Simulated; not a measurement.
TiAl3, response to strain

The parent structure is TiAl3 (space group I4/mmm, No. 139; a = 3.848 Å, c = 8.613 Å; relaxed with 0.1 eV smearing). Axes: x, y, z lie along a, b, c of the conventional cell.

Strains are applied to the cell and any free atomic positions relax; under biaxial strain the out-of-plane vector relaxes too; under stress the whole cell relaxes.

Level of theory: PBE, no SOC.

Notes on the quantities. energy relative to the base: free energy F; pressure: mean of the normal stresses, compression positive.

| variant | energy relative to the base | shortest interatomic distance | pressure |
|---|---|---|---|
| base | 0 meV/atom | 5.142 bohr | 0.0 GPa |
| biaxial strain +0.44 %, plane normal [001], relaxed out of plane | +0.5 meV/atom | 5.165 bohr | (withheld) |
| biaxial strain +1.59 %, plane normal [001], relaxed out of plane | +6.1 meV/atom | (withheld) | -2.5 GPa |
| isotropic strain +0.98 % | (withheld) | 5.193 bohr | -2.9 GPa |
| isotropic strain +1.10 % | +5.5 meV/atom | 5.199 bohr | -3.2 GPa |
| isotropic strain +3.50 % | +52 meV/atom | 5.322 bohr | (withheld) |
| isotropic strain +4.74 % | +92 meV/atom | 5.386 bohr | -11.0 GPa |
| isotropic strain +5.74 % | +131 meV/atom | 5.437 bohr | -12.5 GPa |
| tensor shear ε_yz = +1.68 % | +5.2 meV/atom | 5.128 bohr | 0.1 GPa |
| uniaxial stress, 8 GPa compression along z | +15 meV/atom | 5.181 bohr | – |

**Question.** Complete the table.

**Answer.** 
- biaxial strain +0.44 %, plane normal [001], relaxed out of plane, pressure: -0.7 GPa
- biaxial strain +1.59 %, plane normal [001], relaxed out of plane, shortest interatomic distance: 5.224 bohr
- isotropic strain +0.98 %, energy relative to the base: +4.4 meV/atom
- isotropic strain +3.50 %, pressure: -8.8 GPa

Beyond what the load breaks, stability against distortions was not tested. All final runs are without spin polarisation.
